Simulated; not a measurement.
A computed series for CdTe: response to strain

Start from CdTe in the zinc blende structure (space group F-43m, No. 216).

```
CdTe
1.0
    0.00000     3.24436     3.24436
    3.24436     0.00000     3.24436
    3.24436     3.24436     0.00000
Cd Te
1 1
Direct
  0.00000   0.00000   0.00000
  0.25000   0.25000   0.25000
```

Cartesian axes are those of the cell as printed.

Strains are applied to the cell and any free atomic positions relax.

All numbers come from an electronic-structure code, PBEsol, PAW, cutoff 420 eV, no SOC.

Notes on the quantities. energy relative to the base: free energy F; pressure: mean of the normal stresses, compression positive.

```json
[
 {"variant": "base", "energy relative to the base": "0 meV/atom", "band gap": "0.65 eV", "largest internal atomic displacement": "–", "pressure": "0.01 GPa", "volume per atom": "34.15 Å³"},
 {"variant": "tensor shear ε_xy = +0.86 %", "energy relative to the base": "+0.6 meV/atom", "band gap": "0.60 eV", "largest internal atomic displacement": "0.011 Å", "pressure": "0.01 GPa", "volume per atom": "34.15 Å³"},
 {"variant": "tensor shear ε_xy = +0.57 %", "energy relative to the base": "+0.3 meV/atom", "band gap": "0.62 eV", "largest internal atomic displacement": "–", "pressure": "0.01 GPa", "volume per atom": "34.15 Å³"},
 {"variant": "tensor shear ε_xy = +1.14 %", "energy relative to the base": "+1.1 meV/atom", "band gap": "0.59 eV", "largest internal atomic displacement": "0.015 Å", "pressure": "0.01 GPa", "volume per atom": "34.15 Å³"},
 {"variant": "tensor shear ε_xy = +2.00 %", "energy relative to the base": "+3.4 meV/atom", "band gap": "0.54 eV", "largest internal atomic displacement": "0.026 Å", "pressure": "0.00 GPa", "volume per atom": "34.14 Å³"},
 {"variant": "tensor shear ε_xy = +1.43 %", "energy relative to the base": "+1.7 meV/atom", "band gap": "0.57 eV", "largest internal atomic displacement": "0.019 Å", "pressure": "0.01 GPa", "volume per atom": "34.14 Å³"},
 {"variant": "tensor shear ε_xy = +1.71 %", "energy relative to the base": "+2.5 meV/atom", "band gap": "0.55 eV", "largest internal atomic displacement": "0.022 Å", "pressure": "0.00 GPa", "volume per atom": "34.14 Å³"}
]
```

Spin-orbit coupling, missing from the scalar runs, can matter with Te. No phonon test of stability was made.
